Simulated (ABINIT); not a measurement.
Input and output of a self-consistent single point for CaAlSiH (P3m1, 4 atoms in the cell) (ABINIT).

Method of the run: PBEsol, norm-conserving pseudopotentials (PseudoDojo nc-sr-04 PBEsol standard) (plane waves; ABINIT).

The change in words: lattice scaled by 0.98; ngkpt: 4 4 3 → 4 4 4. Reference geometry:
```
CaAlSiH
1.0
    4.13085     0.00000     0.00000
   -2.06542     3.57742     0.00000
    0.00000     0.00000     4.68414
Ca Al Si H
1 1 1 1
Cartesian
  0.00000   0.00000   4.73376
  2.06543   1.19247   2.14116
  0.00000   2.38495   2.65071
  2.06543   1.19247   0.39244
```

Reference input (self-consistent single point, DFT, PBEsol, plane waves, norm-conserving pseudopotentials (PseudoDojo nc-sr-04 PBEsol standard)): pseudos = [Ca.upf, Al.upf, Si.upf, H.upf]; ecut = 980 eV; occopt = 3; tsmear = 0.00036749 Ha; ngkpt = 4 4 3; nshiftk = 1; shiftk = 0 0 0; potentials = PseudoDojo nc-sr-04 PBEsol standard; nband = 14; kptopt = 1; nstep = 50; tolvrs = 1e-10. This run's input differs from it in these lines:

```diff
@@ -3,6 +3,6 @@
 pseudos "Ca.upf, Al.upf, Si.upf, H.upf"
-acell 7.8061751191 7.8061751191 8.8517322808
+acell 7.6500520750 7.6500520750 8.6746970682
 rprim
-         1.0000000000    0.0000000013    0.0000000000
-        -0.5000000011    0.8660254031    0.0000000000
+         1.0000000000   -0.0000000744    0.0000000000
+        -0.4999999356    0.8660254410    0.0000000000
          0.0000000000    0.0000000000    1.0000000000
@@ -13,6 +13,6 @@
 xcart
-         0.0000000000    0.0000000000    0.0496237262
-         2.0654249872    1.1924736758    2.1411649498
-        -0.0000000030    2.3849473464    2.6507051551
-         2.0654249872    1.1924736758    0.3924368303
+         0.0000000000    0.0000000000    0.0486312485
+         2.0241166971    1.1686241192    2.0983415137
+         0.0000001739    2.3372485395    2.5976908823
+         2.0241166971    1.1686241192    0.3845880686
       Angstrom
@@ -23,3 +23,3 @@
 kptopt 1
-ngkpt 4 4 3
+ngkpt 4 4 4
 nshiftk 1
```

Log, with long lists cut:

```
--- !BeginCycle
solver: {iscf: 7, nstep: 50, nline: 4, wfoptalg: 0, }
tolerances: {tolvrs: 1.00E-10, }
...

     iter   Etot(hartree)      deltaE(h)  residm     vres2
 ETOT  1  -45.788253450087    -4.579E+01 4.589E-02 1.115E+02
 ETOT  2  -45.825148243320    -3.689E-02 1.550E-02 1.358E+01
 ETOT  3  -45.826370457291    -1.222E-03 4.491E-03 4.172E-01
 ETOT  4  -45.826405019470    -3.456E-05 1.990E-03 1.618E-02
 ETOT  5  -45.826406594165    -1.575E-06 1.033E-03 7.664E-04
   [... 3 lines left out ...]
 ETOT  9  -45.826406736099    -1.197E-10 3.887E-04 4.494E-08
 ETOT 10  -45.826406736120    -2.088E-11 4.890E-04 8.132E-10
 ETOT 11  -45.826406736121    -9.734E-13 3.488E-04 2.977E-10
 ETOT 12  -45.826406736122    -1.116E-12 4.167E-04 1.367E-11
 At SCF step   12       vres2   =  1.37E-11 < tolvrs=  1.00E-10 =>converged.

 Cartesian components of stress tensor (hartree/bohr^3)
  sigma(1 1)= -1.39718567E-04  sigma(3 2)=  0.00000000E+00
  sigma(2 2)= -1.39718568E-04  sigma(3 1)=  0.00000000E+00
  sigma(3 3)= -2.65808063E-05  sigma(2 1)=  6.89756303E-14

 ----iterations are completed or convergence reached----

 reduced coordinates (array xred) for    4 atoms
       0.000000000000      0.000000000000      0.010594000049
       0.666666666667      0.333333333333      0.457110001996
       0.333333333333      0.666666666667      0.565890002480
       0.666666666667      0.333333333333      0.083780000375
 cartesian forces (eV/Angstrom) at end:
    1      0.00000000000000    -0.00000000000000    -0.11736654124543
   [... lines left out ...]
 Fermi (or HOMO) energy (hartree) =   0.23330   Average Vxc (hartree)=  -0.35605
 Fermi (or HOMO) energy (eV) =   6.34848   Average Vxc (eV)=  -9.68869
   [... lines left out ...]
total_energy        : -4.58264067361219E+01
total_energy_eV     : -1.24699994462110E+03
band_energy         : -5.36734975517851E+00
...

-Cartesian components of stress tensor (GPa)         [Pressure=  3.0011E+00 GPa]
- sigma(1 1)= -4.11066148E+00  sigma(3 2)=  0.00000000E+00
- sigma(2 2)= -4.11066148E+00  sigma(3 1)=  0.00000000E+00
- sigma(3 3)= -7.82034190E-01  sigma(2 1)=  2.02933276E-09

 Calculation completed.
```

The run converged in 12 iterations. Against the reference run the free energy rises by 6.4 meV/atom, the pressure goes from -1.27 to 3.00 GPa, the largest force goes from 0.220 to 0.312 eV/Å and the gap on the mesh goes from 0.831 to 0.377 eV. Lattice and k-mesh changed together, so these differences can't be put down to compression alone. This holds above all for the gap, since only the 4 4 4 mesh has k-points on the zone face at kz = 1/2, and a gap read on a coarse mesh depends on which points it holds.

The starting cell comes from a database of computed structures (which also holds hypothetical and non-ambient phases and stackings), without a prior relaxation at this level. Its lattice was rescaled by up to half a per cent. One atom was moved a little off its site on purpose. For this run, on top of that: lattice scaled by 0.98. With a pressure of about 3 GPa the cell is away from its equilibrium volume at this level.

Cost on one core of a shared machine: roughly 50 s.
